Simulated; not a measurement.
# NaI (rock salt type) under epitaxial strain on (001)

In-plane vectors held, the normal and the atoms relaxed at PBE; strains carry about 0.1 % of mesh error. Materials are held in the type named, stable or not.

Methods: PBE (plane waves to 420 eV, PAW); r2SCAN (plane waves to 500 eV, PAW); PBE with spin-orbit coupling (plane waves to 420 eV, PAW); HSE06 (plane waves to 420 eV, PAW); HSE06 with spin-orbit coupling (plane waves to 420 eV, PAW). Geometries and values that name no level are of the first. Values not marked SOC have no spin–orbit coupling; PBE gaps are too small against experiment. HSE06 ran on meshes of its own (5×5×3, 4×4×3); its edges and gaps are taken over the mesh and over extra points off it, mostly where PBE has its edges.

```
in-plane lattice of  strain a1 (%)  strain a2 (%)  strain along the normal (%)  PBE gap (eV)  HSE06 gap (eV)  HSE06+SOC gap (eV)
-------------------  -------------  -------------  ---------------------------  ------------  --------------  ------------------
KCl                          -2.30          -2.30                        +1.27          3.64            4.67                   –
SnTe                         -1.84          -1.84                        +1.00          3.63            4.66                4.30
BaS                          -1.55          -1.55                        +0.84          3.62            4.65                4.29
PbTe                         +0.60          +0.60                        -0.34          3.55            4.57                4.21
BaSe                         +1.95          +1.95                        -1.04          3.49               –                   –
KBr                          +2.64          +2.64                        -1.36          3.47            4.48                   –
SrTe                         +2.91          +2.91                        -1.49          3.46            4.47                   –
```
